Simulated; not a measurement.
The reference is BaZrO3 in the cubic perovskite structure (space group Pm-3m, No. 221; a = 4.227 Å). Axes: x, y, z lie along the cube axes.

(Cell as relaxed with PBE.)

Levels (PAW): PBE (420 eV, no spin-orbit coupling); r2SCAN (500 eV, without spin-orbit coupling).

Each level relaxes its own structure.

| base | PBE | r2SCAN |
|---|---|---|
| volume per atom | 15.11 Å³ | 14.87 Å³ |
| lattice parameter a | 4.227 Å | 4.205 Å |
| band gap | 3.18 eV | 3.73 eV |

Perturbation: uniaxial stress, 2 GPa compression along x, with the cell and atoms free to relax against it.

| quantity | PBE | r2SCAN |
|---|---|---|
| shift of the gap caused by the change | -0.02 eV | ___ |
| band gap | 3.16 eV | ___ |
| volume per atom | 15.04 Å³ | ___ |
| smallest direct gap | 3.37 eV | ___ |

### Question
What does r2SCAN give?

### Answer

- shift of the gap caused by the change, r2SCAN: -0.02 eV
- band gap, r2SCAN: 3.71 eV
- volume per atom, r2SCAN: 14.81 Å³
- smallest direct gap, r2SCAN: 3.93 eV

PBE's band gap lies 0.55 eV below r2SCAN's; PBE's volume per atom lies 0.23 Å³ above r2SCAN's (1.6 %); PBE's smallest direct gap lies 0.56 eV below r2SCAN's; the two agree on the shift of the gap caused by the change. Neither level is exact; r2SCAN is the comparison here, not a measurement.

Load acts through the strain it causes; cell and atoms are relaxed under it. Stability under load was not tested beyond the relaxation.
